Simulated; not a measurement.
## One O on a slab of composition MoN (12 atoms a cell, 10.4 Å from the lowest to the highest atom before relaxation), a constructed model, named by its composition alone, at the in-plane lattice given, started with O 1.8 Å from Mo

The numbers are results of PBE (plane waves to 420 eV, PAW), not measurements.

Set-up: 13 atoms; mesh 14x10x1; 0.1 eV smearing; dipole correction on; 4 atoms held, the rest relaxed; no symmetry held; no spin, no spin-orbit, no U, no dispersion correction.

End structure:

```yaml
crystal:
  lattice:
    - [2.92749, 0.00000, 0.00000]
    - [-2.92749, 2.92749, 0.00000]
    - [0.00000, 0.00000, 29.50000]
  atoms:
    - { symbol: Mo, position: [0.00000, 0.00000, 0.27119] }
    - { symbol: Mo, position: [0.00000, 0.50000, 0.34136] }
    - { symbol: Mo, position: [0.13562, 0.00112, 0.41609] }
    - { symbol: Mo, position: [0.10773, 0.50130, 0.50955] }
    - { symbol: Mo, position: [0.21691, 0.00238, 0.57420] }
    - { symbol: Mo, position: [0.20510, 0.50252, 0.66929] }
    - { symbol: N, position: [0.00000, 0.00000, 0.34136] }
    - { symbol: N, position: [0.00000, 0.50000, 0.27119] }
    - { symbol: N, position: [0.12534, 0.00130, 0.49574] }
    - { symbol: N, position: [0.11675, 0.50094, 0.43512] }
    - { symbol: N, position: [0.20946, 0.00254, 0.64982] }
    - { symbol: N, position: [0.20750, 0.50243, 0.58290] }
    - { symbol: O, position: [0.21243, 0.50256, 0.72606] }
```

The energy of the end state, in which the adsorbate rearranged the host, against ½ O2(g) is -47.4 kcal/mol and the work function of the top face is 6.24 eV. The change of the work function is 2.25 eV and the shift of the top vacuum level against the bottom one, from the same slab when clean, is 2.05 eV. The energy released by relaxation is 3.79 eV and the height of the binding atom over the highest host atom is 1.675 Å. The nearest host atoms of the binding atom is Mo at 1.68 Å, N at 3.05 Å, N at 4.22 Å and the host atoms bonded to the adsorbate at the end comes out as Mo. The largest move of a host atom from the start is 1.48 Å. The caution comes out as the host itself rearranges in this cell, so the energy holds part of a reconstruction and the note is the adsorbate moved sideways by 0.6 Å and ends on top of a Mo atom. The cost is around 27 core-minutes (rough).

A more negative energy means a lower end state, but with the host rearranged it doesn't measure the strength of the O bond alone. The change of the work function holds the rearrangement too.
